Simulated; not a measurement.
A structure of WSe2 on WSe2 (WSe2 trigonal-prismatic (1H); facing atoms over hollows or bridges) off equilibrium:

```
CELL_PARAMETERS angstrom
      3.28548     0.00000     0.00000
     -1.64274     2.84531     0.00000
      0.00000     0.00000    28.02000
ATOMIC_POSITIONS crystal
  Se 0.66667 0.33333 0.32120
  W  0.33333 0.66667 0.38116
  Se 0.66667 0.33333 0.44111
  Se 0.83333 0.83333 0.55889
  W  0.50000 0.16667 0.61884
  Se 0.83333 0.83333 0.67880
```

Computed with PBE+D3(BJ) (plane waves to 420 eV, PAW). No spin–orbit coupling. Its k-point mesh 12×12×1, Fermi–Dirac width 0.01 eV. A dipole correction is on.

### Question
What forces act on the atoms (eV/Å, in the order given)?

### Answer
```tsv
atom	Fx	Fy	Fz
Se1	-0.001	-0.001	-0.073
W2	0.000	-0.010	0.040
Se3	0.002	-0.040	0.095
Se4	0.001	0.043	-0.104
W5	0.000	0.011	-0.028
Se6	-0.001	-0.002	0.069
```
